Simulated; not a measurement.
## Effect of Si → Al on RuSi

The parent structure is RuSi in the CsCl type structure (space group Pm-3m, No. 221; a = 2.910 Å; a cell from a computed database, its experimental status unchecked).

Perturbation: every Si is replaced by Al; the structure is relaxed again.

All numbers come from PBEsol, PAW, 420 eV (no spin-orbit coupling), earlier PAW set. Γ-centred 16×16×16 mesh, Fermi–Dirac width 0.05 eV.

```yaml
volume_per_atom: 13.18 Å³ (base 12.32 Å³)
density: 8.07 g/cm³ (base 8.70 g/cm³)
lattice_parameter_a: 5.624 bohr (base 5.500 bohr)
space_group: Pm-3m (No. 221) (base Pm-3m (No. 221))
band_gap: zero (base zero)
```

Final structure:

```
CELL_PARAMETERS angstrom
      2.97621     0.00000     0.00000
      0.00000     2.97621     0.00000
      0.00000     0.00000     2.97621
ATOMIC_POSITIONS crystal
  Al 0.50000 0.50000 0.50000
  Ru 0.00000 0.00000 0.00000
```

Cost of the whole job for the changed cell (relaxation, final SCF and bands): very roughly 16 core-seconds.

Whether these cells are dynamically stable was not tested. The final runs are not spin-polarised. The density of states at the Fermi level is 0.85 states/eV per atom in AlRu, against 0.19 in RuSi.
